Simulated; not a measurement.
Sb_Al in wurtzite AlN (start: the Al site; 96-site cell, 2×2×2 shifted sampling). Computed with PBE, PAW (plane waves to 420 eV). Total energies of the localised charge states, counted from that of charge +2, and their image corrections (point charge with alignment); the host's valence-band maximum lies at 6.942 eV on the cells' energy zero and its gap is 4.03 eV.

| charge | moment (μB) | E − E(first) (eV) | correction (eV) |
|---|---|---|---|
| +2 | not spin-polarised | 0.000 | 1.338 |
| +1 | 1.0 | 9.927 | 0.453 |
| 0 | not spin-polarised | 19.515 | 0.000 |
| −1 | 1.0 | 30.350 | -0.048 |

Task: Derive the transition levels above the valence-band maximum and say which of them are thermodynamic.

Result: A level is the Fermi energy at which two charges have equal formation energy: ε(q/q′) = [E(q′) + corr(q′) − E(q) − corr(q)] / (q − q′) − E_VBM.
ε(+2/+1) = [(9.927 + 0.453) − (0.000 + 1.338)] / 1 − 6.942 = 2.10 eV
ε(+1/0) = [(19.515 + 0.000) − (9.927 + 0.453)] / 1 − 6.942 = 2.19 eV
ε(0/−1) = [(30.350 + -0.048) − (19.515 + 0.000)] / 1 − 6.942 = 3.84 eV
Thermodynamic levels at least 0.1 eV inside the gap: (+2/+1) at 2.10 eV; (+1/0) at 2.19 eV; (0/−1) at 3.84 eV. Corrections reach 1.34 eV, so the outer levels may be off by several tenths of an eV. Charges with a result: +2, +1, 0, −1. Others weren't obtained, and one of them could lie lower, also by skipping a charge. Adjacent levels lie within 0.1 eV of each other, so whether the charge between them is stable isn't decided. Flagged in the runs: a host whose relaxation on this sampling wasn't shown to rest, a strain field that reaches the edge of the cell.
